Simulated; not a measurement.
Given:

```
SnO2
1.0
    3.51413     0.00000     0.00000
    0.00000     3.51413     0.00000
    0.00000     0.00000     5.23746
Sn O
2 4
Cartesian
  0.00000   0.00000   0.00000
  1.75707   1.75707   2.61873
  0.00000   1.75707   0.99710
  0.00000   1.75707   3.61582
  1.75707   0.00000   1.62163
  1.75707   0.00000   4.24036
```

A single point on hypothetical P4_2/nmc SnO2 with a change (pressure 10 GPa), its geometry relaxed with PBEsol.

The values are results of PBEsol (plane waves to 420 eV, PAW, spin-orbit coupling included), not measurements. Γ-centred 9×9×6 mesh, Fermi–Dirac width 0.05 eV.

Question: Predict the gap character.

Answer: Gap character: indirect, M → Γ

Single points use the geometry relaxed with PBEsol. Load acts through the strain it causes; cell and atoms are relaxed under it. No phonon test of stability was made. No other phases were tried under pressure. The cell was made from SnO$_{2}$ (space group P4_2/nmc, No. 137; a hypothetical phase, not in the database extracts checked) by this change: pressure 10 GPa.

The program is a first-principles code.
